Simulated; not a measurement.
monolayer SnSe in a hypothetical litharge-type structure (P4/nmm unloaded; the real material's layers are puckered, GeS-type) under uniaxial strain yy, other axes clamped: electron conductivity mass by PBEsol, rigid bands (plane waves, PAW, scalar-relativistic). The unloaded cell, whose axes the loads refer to:

```yaml
crystal:
  lattice:
    - [5.08264, 0.00000, 0.00000]
    - [0.00000, 5.08264, 0.00000]
    - [0.00000, 0.00000, 18.79633]
  atoms:
    - { symbol: Sn, position: [0.50000, 0.00000, 0.56505] }
    - { symbol: Sn, position: [0.00000, 0.50000, 0.43495] }
    - { symbol: Se, position: [0.00000, 0.00000, 0.50000] }
    - { symbol: Se, position: [0.50000, 0.50000, 0.50000] }
```

| uniaxial strain yy, other axes clamped (%) | electron conductivity mass (mₑ) |
|---|---|
| -2 | 1.10 |
| 0 | ? |
| 2 | 0.752 |
| 4 | 0.616 |

Task: Fit a straight line to ln(electron conductivity mass) against the load over the rows given, and predict the row at 0 %.

Result: The means are x̄ = 1.333 % and ȳ = -0.2247; Σ(x − x̄)(y − ȳ) = -1.800 and Σ(x − x̄)² = 18.67, so the slope is -9.64 % per % of strain, and the rows given lie within 0.40 % of the line. At 0 % the line gives 0.908 mₑ; the calculation gives 0.939 mₑ, 3.3 % from it, so the trend bends or changes character over this range.

Masses are for dilute carriers at 300 K, harmonic means over directions unless an axis is named. Spin-orbit coupling is left out. The structure type is held at every load. Geometry: cell and atoms relaxed with PBEsol.
